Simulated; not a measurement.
Rock-salt ZnO (high-pressure phase) was calculated with PBE (plane waves, PAW).

Run with plane-wave cutoff 520 eV, 14×14×14 k mesh, Fermi–Dirac smearing 0.01 eV, scalar-relativistic PAW data made under PBE.

Equation-of-state points:

```json
[
 {"V (Å³/atom)": "9.534", "E − E_lowest (meV/atom)": "21.14", "P (GPa)": "11.78"},
 {"V (Å³/atom)": "9.737", "E − E_lowest (meV/atom)": "9.04", "P (GPa)": "7.41"},
 {"V (Å³/atom)": "9.940", "E − E_lowest (meV/atom)": "2.18", "P (GPa)": "3.50"},
 {"V (Å³/atom)": "10.142", "E − E_lowest (meV/atom)": "0.00", "P (GPa)": "0.00"},
 {"V (Å³/atom)": "10.345", "E − E_lowest (meV/atom)": "2.02", "P (GPa)": "-3.13"},
 {"V (Å³/atom)": "10.548", "E − E_lowest (meV/atom)": "7.80", "P (GPa)": "-5.94"},
 {"V (Å³/atom)": "10.751", "E − E_lowest (meV/atom)": "16.93", "P (GPa)": "-8.45"}
]
```

Task: Estimate the bulk modulus and its pressure derivative from these points.

Result: V0 = 10.142 Å³/atom, B0 = 165 GPa, B′ = 4.5 (fit to the energies at full precision).

Note: the relaxation could not lower the start's symmetry, so the cell can be a saddle point above a distorted one.

The computed numbers hold no vibrational or temperature effects.
